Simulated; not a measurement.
(Ga,Ir)2O3: Ga3IrO6

A 40-atom cell of (Ga,Ir)2O3 started in the corundum structure, site fractions Ga 0.750, Ir 0.250, short-range order 0.00 in the first shell of the mixed sites (0 is random, a negative value favours unlike neighbours), space group P1 at the end.

Values marked by level come from PBE (plane waves to 420 eV, PAW); PBE with spin-orbit coupling (plane waves to 420 eV, PAW). Geometries and values that name no level are of the first. Values not marked SOC have no spin–orbit coupling; PBE gaps are too small against experiment. Its k-point mesh 3×3×3, Fermi–Dirac width 0.01 eV.

```
Quantity                                                                                   Value
--------------------------------------------------  --------------------------------------------
volume per atom                                                                         10.41 Å³
Ga–O bonds                                          2.040 Å on average, from 1.923 to 2.194 (72)
Ir–O bonds                                          2.077 Å on average, from 2.033 to 2.119 (24)
PBE gap over the mesh and a search of the zone                                           0.12 eV
PBE+SOC gap over the mesh and listed points off it                                       0.05 eV
```

```
CELL_PARAMETERS angstrom
      0.00776    -5.92132    -4.57263
     -5.12231     2.95745    -4.55972
      5.14009     2.95877    -4.57900
ATOMIC_POSITIONS crystal
  Ga 0.35595 0.35311 0.85701
  Ir 0.35211 0.85133 0.35189
  Ga 0.85796 0.35225 0.35893
  Ir 0.84581 0.84875 0.84640
  Ga 0.64753 0.63793 0.14038
  Ga 0.64184 0.15007 0.64374
  Ga 0.14828 0.63952 0.65176
  Ga 0.13992 0.15008 0.14257
  Ga 0.14115 0.14453 0.64430
  Ir 0.15441 0.64780 0.15125
  Ga 0.64445 0.15162 0.14066
  Ga 0.64023 0.63895 0.64431
  Ir 0.84547 0.85061 0.34702
  Ga 0.85832 0.35256 0.85704
  Ga 0.35537 0.86155 0.84951
  Ga 0.35586 0.34737 0.36070
  O  0.74139 0.90740 0.60095
  O  0.75232 0.40193 0.09713
  O  0.25164 0.90729 0.09577
  O  0.25092 0.40057 0.59851
  O  0.24760 0.10452 0.40361
  O  0.25386 0.59620 0.89540
  O  0.74749 0.10693 0.90040
  O  0.74779 0.59558 0.40534
  O  0.90058 0.10630 0.24694
  O  0.90273 0.59514 0.74805
  O  0.40178 0.10240 0.75019
  O  0.40908 0.59305 0.25347
  O  0.10456 0.90327 0.74814
  O  0.09843 0.39493 0.25344
  O  0.60332 0.90770 0.24161
  O  0.59755 0.40219 0.75150
  O  0.10244 0.74565 0.40913
  O  0.09998 0.25082 0.90032
  O  0.59383 0.74904 0.90575
  O  0.60000 0.25285 0.40208
  O  0.90129 0.25212 0.60064
  O  0.90098 0.74512 0.09898
  O  0.40137 0.25195 0.09932
  O  0.40439 0.74902 0.60588
```
